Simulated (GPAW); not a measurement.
Worked example: self-consistent single point of Rb2S (Fm-3m, 3 atoms in the cell) in GPAW.

Computed with LDA (Perdew-Wang 92), GPAW PAW datasets LDA (gpaw-data 1.0.1) (plane waves; GPAW).

```
Rb2S
1.0
    0.00000     3.82216     3.82216
    3.82216     0.00000     3.82216
    3.82216     3.82216     0.00000
Rb S
2 1
Direct
  0.75000   0.75000   0.75000
  0.25000   0.25000   0.25000
  0.00000   0.00000   0.00000
```

Reference input (self-consistent single point, DFT PBEsol, plane waves, GPAW PAW datasets PBEsol (made by gpaw-setup)): mode = pw; ecut = 600 eV; xc = PBEsol; kpts = 5 5 5; mesh shift (steps) = 0 0 0; occupations.name = fermi-dirac; occupations.width = 0.05 eV; nbands = -4; convergence.density = 1e-05 e/electron; convergence.energy = 1e-05 eV/electron; convergence.bands = -2; symmetry.symmorphic = false. This run's input differs from it in these lines:

```diff
@@ -14,3 +14,3 @@
 calc = GPAW(mode=PW(600),
-            xc='PBEsol',
+            xc='LDA',
             kpts=(5, 5, 5),
```

Its files differ too (potentials: GPAW PAW datasets LDA (gpaw-data 1.0.1)).

The program printed (abridged):

```
     iter     time        total  log10-change:
                         energy   eigst   dens
iter:   1 --:--:--   -11.414487   +0.18
iter:   2 --:--:--   -11.089594   -0.35  -1.06
iter:   3 --:--:--   -10.158305   -0.82  -1.11
iter:   4 --:--:--   -10.064529   -0.78  -1.34
iter:   5 --:--:--   -10.025125   -1.34  -1.51
   [... 2 lines left out ...]
iter:   8 --:--:--   -10.003032   -3.11  -2.13
iter:   9 --:--:--   -10.006000   -2.98  -2.82
iter:  10 --:--:--   -10.003051   -2.77  -2.41
iter:  11 --:--:--   -10.003023   -2.59  -3.39
iter:  12 --:--:--   -10.003018c  -2.30  -3.79
iter:  13 --:--:--   -10.003018c  -2.37  -4.33
iter:  14 --:--:--   -10.003018c  -2.61  -4.38
iter:  15 --:--:--   -10.003018c  -3.11  -4.56
iter:  16 --:--:--   -10.003018c  -4.11  -4.57
iter:  17 --:--:--   -10.003018c  -4.63  -4.57
iter:  18 --:--:--   -10.003018c  -5.54  -4.63
iter:  19 --:--:--   -10.003018c  -6.28  -4.66
iter:  20 --:--:--   -10.003018c  -6.80  -5.77c
iter:  21 --:--:--   -10.003018c  -7.37  -5.97c
iter:  22 --:--:--   -10.003018c  -8.15c -6.03c
Converged after 22 iterations.

Dipole moment: (-0.000000, -0.000000, -0.000000) |e|*Ang

Energy contributions relative to reference atoms: (reference = -172838.097364)

Kinetic:         +9.614175
Potential:       -7.634079
External:        +0.000000
XC:             -12.005295
Entropy (-ST):   -0.000000
Local:           +0.022180
SIC:             +0.000000
--------------------------
Free energy:    -10.003018
Extrapolated:   -10.003018

Showing only first 2 kpts
 Kpt  Band  Eigenvalues  Occupancy
  0    10      1.41214    2.00000
  0    11      1.41214    2.00000
  0    12      3.67774    0.00000
  0    13      6.37606    0.00000

  1    10      1.57566    2.00000
  1    11      1.57566    2.00000
  1    12      4.70804    0.00000
  1    13      6.20911    0.00000

Fermi level: 2.85021

Gap: 1.849 eV
Transition (v -> c):
   [... lines left out ...]
Direct gap: 2.266 eV
Transition at: (s=0, k=0, n=11, [0.00, 0.00, 0.00])
Energy (eV): -10.003018

Forces in eV/Ang:
  0 Rb    0.00000    0.00000   -0.00000
  1 Rb   -0.00000    0.00000   -0.00000
  2 S     0.00000    0.00000    0.00000

Stress tensor:
     0.005453    -0.000000    -0.000000
    -0.000000     0.005453     0.000000
    -0.000000     0.000000     0.005453
Stress (GPa, Voigt): [ 0.8737  0.8737  0.8737  0.     -0.     -0.    ]
```

The run converged in 22 iterations. GPAW prints stress with tension positive. Against the reference run the pressure goes from 0.23 to -0.87 GPa and the gap on the mesh goes from 2.057 to 1.849 eV.

The starting cell comes from a database of computed structures (which also holds hypothetical and non-ambient phases and stackings), without a prior relaxation at this level. Its lattice was rescaled by a random factor within 2.5 % of one.
